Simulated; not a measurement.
Functionals compared on O on the 1x1 (0001) surface of hcp Sc, one in a 2x2 cell, started at the site 'hollow Sc-Sc-Sc over Sc at depth 2.5 Å', in the program (plane waves, PAW). The structure was relaxed with PBE; the other rows are single points on it, each with its references at the same level. Cutoff 420 eV.

Set-up: 17 atoms, 7.6 Å thick at the start under the adsorbate (thin: gaps and levels are the slab's own); mesh 5x5x1; 0.1 eV smearing; dipole correction on; 8 atoms held, the rest relaxed; start symmetry kept, larger cells not searched; no spin, no spin-orbit, no U, no dispersion correction. At the end it is bonded to 3 Sc. In PBE it is, or lies within 0.03 eV of, the lowest of the starts that converged. These notes are the PBE run's. Adsorption energies are against ½ O2(g). A negative adsorption energy means that the adsorbate is more stable on the surface than in its reference.

```json
[
 {"functional": "PBE", "adsorption energy (eV)": "-6.25", "work function of the top face (eV)": "3.53", "change of the work function (eV)": "-0.05", "rough cost of the single point": "–"},
 {"functional": "RPBE", "adsorption energy (eV)": "___", "work function of the top face (eV)": "___", "change of the work function (eV)": "___", "rough cost of the single point": "very roughly 40 core-seconds"}
]
```

What belongs in the gaps?


- RPBE, adsorption energy (eV): -5.98
- RPBE, work function of the top face (eV): 3.42
- RPBE, change of the work function (eV): -0.07

The program is a quantum-chemistry and plane-wave code.
